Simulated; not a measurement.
**Worked sum: formation energy of the neutral O_N + V_B in BN (zinc blende, F-43m)**

Subject: the formation energy of the neutral O_N + V_B in BN (zinc blende, F-43m). Reaction: 31 BN (zinc blende) + 1/2 O2 (gas) → cell A.

A: a supercell of 64 sites of BN (zinc blende, F-43m) with one empty B site amid 3 N and the O; O on a N site (3 B at 1.54 Å); the closest two of these centres are 1.7 Å apart; spin state with PBE: parallel moments, net moment 2.0 μB a cell.

Method: PAW, neutral cells at 0 K with nuclei at rest, on structures from PBE. The program runs with its default PAW set. Other levels take these structures. The lattices are those relaxed with PBE, so at other levels the solids can be strained, which adds to the spread. Larger cells are relaxed from a start prepared with the learned potential CHGNet, on a coarser mesh till forces fall under 0.03 eV/Å, which some starts already meet. A dispersion term (D3(BJ), or D4 for r2SCAN) was computed beside these levels and is taken off wherever the name lacks it. Spin states are those reached from the starting moments, not proven ground states. Mesh and cell size may move defect energies by 0.1 eV or more. The value holds for the reservoirs listed; other chemical potentials shift it. Cell A has symmetry R3m within 0.02 Å and got no random move, so less symmetric positions, which may lie lower, weren't tried.

Total energies of the cells in eV, at zero smearing width. They compare only within one column; the weights balance every element.

| cell | atoms | weight | r2SCAN | r2SCAN+D4 |
|---|---|---|---|---|
| A: BN:O_N + V_B | 63 | +1 | -17428.39865 | -17434.39773 |
| BN (zinc blende) | 64 | −31/32 | -17408.14224 | -17414.35851 |
| O2 (gas) | 2 | −1/2 | -1131.96020 | -1131.96199 |

r2SCAN: (-17428.39865) − 31/32 × (-17408.14224) − 1/2 × (-1131.96020) = 1.719 eV.

r2SCAN+D4: (-17434.39773) − 31/32 × (-17414.35851) − 1/2 × (-1131.96199) = 1.743 eV.
